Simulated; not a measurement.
Checking a run of the unnamed code on HfO2 (Fm-3m, 3 atoms in the cell). The aim is a self-consistent single point with DFT, PBE, plane waves, PAW files.

Cell that was meant: a = 3.5867 Å, b = 3.5867 Å, c = 3.5867 Å, α = 60.00°, β = 60.00°, γ = 60.00°.

Part of the input:

Unnamed-code input:
```yaml
    - { symbol: O, position_ang: [1.26810450, 1.26810450, 1.26810450] }
basis:
  ecutwfc: 30.9 Ry
  ecutrho_ratio: 2
kpoints:
  mp_grid:
    grid: [6, 6, 6]
```

The program printed (abridged):

```
WARN basis.ecutrho_ratio = 2 (ecutrho = 840.8318350010292 eV) is below the records' recommended cutoff
   [... lines left out ...]
Symmetry: 48 space group operations
Space group: Fm-3m (ITA 225), of the structure as read, at distance tolerance 3.2e-5 Å
k-points: 16 of 216
Initial density: superposition of atomic densities (chi_scale 0.1, normalization cell, long waves kept (reshape's long-wave potential 0.00 eV rms))
Initial wavefunctions: pseudopotential atomic-orbital guess
Eigensolver: davidson
Functional: x = pbe(κ = 0.804, μ = 0.2195149727645171), c = pbe(β = 0.06672455060314922)
SCF iter   1: F=—  HF=-16862.755238 eV  |F-HF|=—  |Δ(HF+E_count)|=         —  Δρ=8.55e-2  dr2=1.76e0  ethr=3.10e-3  ⟨swp⟩=4.0  Hψ=1203  notcnv=0  defer=32
all-band conjugate gradients solve this SCF's bands
preconditioner: auto → none
SCF iter   2: F=—  HF=-16862.292999 eV  |F-HF|=—  |Δ(HF+E_count)|=   4.62e-1  Δρ=3.20e-2  dr2=2.54e-1  ethr=3.10e-3  ⟨swp⟩=2.0  Hψ=852  notcnv=0  defer=20
   [... lines left out ...]
SCF iter   6: F=—  HF=-16862.261658 eV  |F-HF|=—  |Δ(HF+E_count)|=   2.50e-4  Δρ=2.50e-4  dr2=7.04e-6  ethr=2.85e-6  ⟨swp⟩=2.0  Hψ=604  notcnv=0  defer=32
SCF iter   7: F=—  HF=-16862.262142 eV  |F-HF|=—  |Δ(HF+E_count)|=   4.84e-4  Δρ=4.13e-5  dr2=2.79e-7  ethr=1.85e-8  ⟨swp⟩=2.3  Hψ=694  notcnv=0  defer=18
SCF iter   8: F=-16862.262143 eV  HF=-16862.262143 eV  |F-HF|=5.12e-9  |Δ(HF+E_count)|=   1.48e-7  Δρ=6.01e-6  dr2=4.69e-9  ethr=2.63e-10  ⟨swp⟩=8.2  Hψ=2095  notcnv=0
SCF 1 converged in 8 iterations: F = -16862.262143 eV  dr2 = 4.69e-9
Free energy (F): -16862.262143 eV
Internal energy: -16862.262143 eV  (E = F + TS)
E sigma→0 (E₀):  -16862.262143 eV
Fermi energy:    14.800030 eV
--- Forces (eV/Å), atoms counted from 1 ---
  atom   1  Hf    -0.00000000    -0.00000000     0.00000000
   [... zero for the other atoms too ...]
--- Stress (GPa, compression-positive) ---
        4.484592      -0.000000      -0.000000
       -0.000000       4.484592      -0.000000
       -0.000000      -0.000000       4.484592
  P = ⅓ Tr σ = 4.4846 GPa (44.846 kbar)
  The stress holds the Pulay correction, which leaves out the density cutoff's part. Without it, at fixed plane waves, as pw.x and ABINIT print it …
settings of this run that can trade accuracy for cost: basis.ecutrho_ratio < 4. Do not mix this run's numbers with those of runs without the same settings …
```

Question: Is anything amiss in this input, and did it matter?

Answer: The run is not sound. The fault is a density cutoff or grid that is too coarse. The charge density holds wave vectors up to twice those of the orbitals (four times the energy cutoff), and augmentation charges need more still. To fix it, restore the density cutoff. The run converged in 8 iterations without an error; against the sound input the free energy goes down by 3.8 meV/atom, the pressure goes from 3.85 to 4.48 GPa and the gap on the mesh hardly changes (3.784 to 3.785 eV). The full log also holds (shortened here): “WARN basis.ecutrho_ratio = 2 (ecutrho = 840.8318350010292 eV) is below the records' recommended cutoff”. At a fixed set of plane waves, without the program's Pulay estimate, the pressure is 3.88 GPa against 3.28 GPa.

An input that runs soundly differs in these lines (not the only fix; some lines may just follow from the change or write a value another way):
```diff
-  ecutrho_ratio: 2
```

With that input, the run converged in 8 iterations: free energy E − TS (on the zero of these files) -16862.2507 eV; top of the valence band (on the code's own zero) 14.80 eV; gap on the k-point mesh 3.78 eV; pressure 3.85 GPa (DFT, PBE, plane waves, PAW files).

On the sound input: the starting cell comes from a database of computed structures (which also holds hypothetical and non-ambient phases and stackings), without a prior relaxation at this level. Its lattice was rescaled by a random factor within 2.5 % of one. Spin-orbit coupling is off. With a pressure of about 4 GPa the cell is away from its equilibrium volume at this level. The unnamed code's pressure includes its estimate of the finite-basis (Pulay) stress. Without the estimate this run gives 3.28 GPa.
